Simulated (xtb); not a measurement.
xtb 6.7.1, GFN1-xTB: V(NtBu)(OMe)2(NMe2) (C[O][V](=[N]C(C)(C)C)([O]C)[N](C)C), 34 atoms. The geometry is a generated start, not checked to be a minimum at this level.

```json
{
  "method": "GFN1-xTB",
  "--acc": "1 (default)",
  "--etemp (K)": "300 (default)",
  "detailed input (--input)": "none: ANC optimiser, Lindh (1995) Hessian, microcycle=20, maxdispl=1.0, hlow=0.01 (default)",
  "basis_functions": "100",
  "valence_electrons": "80"
}
```

Charge 0 and multiplicity 1 are set for this test and not shown to be the ground state.

The structure is relaxed from this start with --opt LEVEL for the levels crude, sloppy, loose, lax, normal, tight, vtight, extreme, once each. Up to the end of the extreme run atoms move by at most 0.89 Å along an axis.

Problem. Which level is enough to come within 5 meV of the tightest end point?

Solution. lax: 32 cycles against 94, ending 3.3 meV above.

| level | cycles | energy above the extreme run (meV) | gradient norm (eV/Å) |
|---|---|---|---|
| crude | 14 | 64 | 0.51 |
| sloppy | 22 | 14 | 0.19 |
| loose | 27 | 6.4 | 0.14 |
| lax | 32 | 3.3 | 0.076 |
| normal | 37 | 2.4 | 0.039 |
| tight | 68 | 0.54 | 0.0052 |
| vtight | 94 | under 0.01 | 0.0028 |
| extreme | 94 | — | 0.0028 |
